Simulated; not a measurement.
# ZnS: response to strain

Consider ZnS in the wurtzite structure (space group P6_3mc, No. 186; a = 3.8451 Å, c = 6.3057 Å). Axes: x lies along a and z along c of the hexagonal cell.

Strains are applied to the cell and any free atomic positions relax; under biaxial strain the out-of-plane vector relaxes too.

All numbers come from PBE, spin-orbit coupling left out, earlier PAW set.

Notes on the quantities. electron mass: principal values; pressure: mean of the normal stresses, compression positive; energy relative to the base: free energy F.

```json
[
 {"case": "base", "electron mass": "0.16, 0.18, 0.18 mₑ (at Γ)", "pressure": "0.00 GPa", "band gap": "2.07 eV", "energy relative to the base": "0 meV/atom"},
 {"case": "biaxial strain −1.34 %, plane normal [001], relaxed out of plane", "electron mass": "0.15, 0.19, 0.19 mₑ (at Γ)", "pressure": "1.35 GPa", "band gap": "2.09 eV", "energy relative to the base": "–"},
 {"case": "isotropic strain +1.38 %", "electron mass": "0.15, 0.17, 0.17 mₑ (at Γ)", "pressure": "-2.60 GPa", "band gap": "1.90 eV", "energy relative to the base": "+7.1 meV/atom"},
 {"case": "isotropic strain +2.93 %", "electron mass": "0.14, 0.16, 0.16 mₑ (at Γ)", "pressure": "-4.94 GPa", "band gap": "1.70 eV", "energy relative to the base": "+30 meV/atom"},
 {"case": "uniaxial strain ε_xx = +2.68 %", "electron mass": "0.16, 0.17, 0.17 mₑ (at Γ)", "pressure": "-1.72 GPa", "band gap": "1.94 eV", "energy relative to the base": "+5.0 meV/atom"},
 {"case": "uniaxial strain ε_zz = +3.20 %", "electron mass": "0.14, 0.18, 0.18 mₑ (at Γ)", "pressure": "-2.06 GPa", "band gap": "1.84 eV", "energy relative to the base": "+8.4 meV/atom"}
]
```

Effective masses come from finite differences of ±0.01 Å⁻¹. Stability against distortions was not tested.
